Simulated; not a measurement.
Consider a 24-atom cell of (Zr,Ce)O2 started in the tetragonal zirconia type structure, site fractions Zr 0.500, Ce 0.500, short-range order 0.00 among the nearest mixed sites of the first mixed sublattice (0 is random, a negative value favours unlike neighbours), space group P1 at the end. Its start:

```
CELL_PARAMETERS angstrom
      3.75509     3.75571     0.00037
     -3.75597     3.75658    -0.00228
      0.00381    -0.00274    10.78227
ATOMIC_POSITIONS crystal
  Ce 0.50332 0.99751 0.24825
  Zr 0.50100 0.99981 0.74740
  Ce 0.00345 0.49697 0.24804
  Zr 0.00168 0.49966 0.74874
  Ce 0.00210 0.99840 0.99088
  Zr 0.00488 0.99759 0.50302
  Zr 0.50088 0.49881 0.99353
  Ce 0.50280 0.49884 0.50518
  O  0.24779 0.75299 0.13193
  O  0.25221 0.74418 0.64669
  O  0.75991 0.23994 0.13332
  O  0.74409 0.26243 0.64904
  O  0.23844 0.76342 0.39378
  O  0.27104 0.73669 0.88484
  O  0.76716 0.23258 0.39519
  O  0.73530 0.26395 0.88631
  O  0.26864 0.26233 0.10197
  O  0.23775 0.23371 0.61096
  O  0.73865 0.73150 0.10170
  O  0.75942 0.77266 0.61003
  O  0.25866 0.25369 0.36394
  O  0.24363 0.24488 0.84883
  O  0.74750 0.74088 0.36311
  O  0.76103 0.75705 0.84799
```

All values below come from PBE (plane waves to 420 eV, PAW). Spin–orbit coupling is left out; the runs are not spin-polarised; PBE gaps are too small against experiment; cerium has no Hubbard term. Its k-point mesh 5×5×2, Fermi–Dirac width 0.01 eV.

### Question
Predict the alloy's volume, bond lengths and gap.

### Answer
* **volume per atom**: 12.56 Å³
* **Ce–O bonds (within 1.22 times the sum of covalent radii)**: 2.347 Å on average, from 2.265 to 2.429 (32)
* **O–Zr bonds (within 1.22 times the sum of covalent radii)**: 2.277 Å on average, from 2.043 to 2.575 (32)
* **check of the structure type**: not passed: over a tenth of the atoms count other neighbours than the ideal type within 1.2 times their shortest bond (scaled by covalent radii), so no mixing enthalpy is given
* **PBE gap over the mesh and listed points off it**: 2.00 eV
